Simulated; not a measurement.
Take Sn in the diamond structure (space group Fd-3m, No. 227; a = 6.656 Å; relaxed with 0.1 eV smearing) as the base. Axes: x, y, z lie along the cube axes.

The values are results of plane-wave PAW DFT at the PBE level (unnamed code 420 eV), without spin-orbit coupling, earlier PAW set, not measurements.

Before the change:

The pressure is 0.0 GPa.

The change: biaxial strain +1.39 %, plane normal [111], relaxed out of plane (Cartesian); in-plane vectors clamped, the third vector and the atoms free.

Predict the new energy relative to the base, ratio −ε⊥/ε∥ and pressure.

The energy increases by 3.3 meV/atom; the ratio −ε⊥/ε∥ comes out as 0.53; the pressure (mean of the normal stresses, compression positive) goes from zero to -0.7 GPa.

Whether these cells are dynamically stable was not tested.
